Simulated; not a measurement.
## A constructed model of the (0001) surface of hcp Ru, (√3x√3)R30° layer of I, one a cell, on the site that continues the host's stacking (bottom of the slab: a bare face, its two planes held)

Computed with PBE (plane waves to 420 eV, PAW).

Set-up: 19 atoms, 13.3 Å thick at the start with caps and adatoms (thin: gaps and levels are the slab's own); mesh 9x9x1; 0.1 eV smearing; dipole correction on; 6 atoms held, the rest relaxed; held to the start's symmetry, so lower structures may exist; no spin, no spin-orbit, no U. It is one candidate, not shown to be the stable structure of the face.

```
Property                                                       Value
-----------------------------  -------------------------------------
work function of the top face                                4.03 eV
energy released by relaxation                                0.36 eV
cost                           about 5 core-minutes (a rough figure)
```
